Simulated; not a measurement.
Structures of equal composition on the (110) surface of bcc W: a layer of V in place of the second plane; a layer of V in place of the third plane. The slabs share one bottom face, and each structure is named by its start. These are constructed structures in small cells; real faces may alloy, dewet or reconstruct in larger ones, and not all known structures of the face are among them. Slabs of about 11 Å, Fermi-Dirac smearing of 0.1 eV. Bottom of the slabs: a bare face, its two planes held. Relaxed from the named starts with such symmetry as they have, on meshes of like density; energies extrapolated to zero smearing; spin only where a row says so; no spin-orbit coupling, no U. Brackets mark spin-polarised runs; both ended non-magnetic, with no moment on any atom.

These are PBE (plane waves to 420 eV, PAW) values and carry that method's errors.

Task: Rank these by energy per 1x1 cell (lowest first), as PBE gives it.

Result: a layer of V in place of the second plane (0.000 eV [spin start, no net moment]), a layer of V in place of the third plane (0.040 eV [spin start, no net moment])
